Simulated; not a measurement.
Consider ZnCu$_{2}$SnS$_{4}$ (space group I-4, No. 82; a = 5.4685 Å, c = 10.9351 Å).

(Cell as relaxed with PBE.)

Levels (PAW, earlier PAW set): PBE (420 eV, no spin-orbit coupling); r2SCAN (500 eV, no SOC).

Each level relaxes its own structure.

```json
[
 {"base": "volume per atom", "PBE": "20.44 Å³", "r2SCAN": "19.83 Å³"},
 {"base": "lattice parameter a", "PBE": "5.468 Å", "r2SCAN": "5.414 Å"},
 {"base": "band gap", "PBE": "zero", "r2SCAN": "0.47 eV"}
]
```

Now apply this change: full substitution S → Cl, then cell and atoms are relaxed.

```json
[
 {"quantity": "band gap", "PBE": "0.75 eV", "r2SCAN": "[?]"},
 {"quantity": "volume per atom", "PBE": "27.41 Å³", "r2SCAN": "[?]"},
 {"quantity": "c/a ratio", "PBE": "1.611", "r2SCAN": "[?]"},
 {"quantity": "gap character", "PBE": "indirect, M → P", "r2SCAN": "[?]"}
]
```

Task: What does r2SCAN give?

Result: 
- band gap, r2SCAN: 0.61 eV
- volume per atom, r2SCAN: 25.98 Å³
- c/a ratio, r2SCAN: 1.495
- gap character, r2SCAN: indirect, M → P

PBE's band gap lies 0.147 eV above r2SCAN's; PBE's volume per atom lies 1.43 Å³ above r2SCAN's (5.5 %); PBE's c/a ratio lies 0.116 above r2SCAN's; the two agree on the gap character. The two levels end in clearly different cell shapes (a soft spacing or a collapse), which may drive these differences. Neither level is exact; r2SCAN is the comparison here, not a measurement.

No phonon test of stability was made. As relaxed here, ZnCu2SnCl4 is a hypothetical phase, not in the database extracts checked. No Hubbard U is applied. All final runs are without spin polarisation. ZnCu2SnCl4 changed shape or symmetry markedly on relaxing and may have left the parent's structure type. Gaps under 0.05 eV, about the width of the smearing, are given as zero. A zero or small gap of ZnCu2SnS4 can be the functional's error rather than a property of the material.
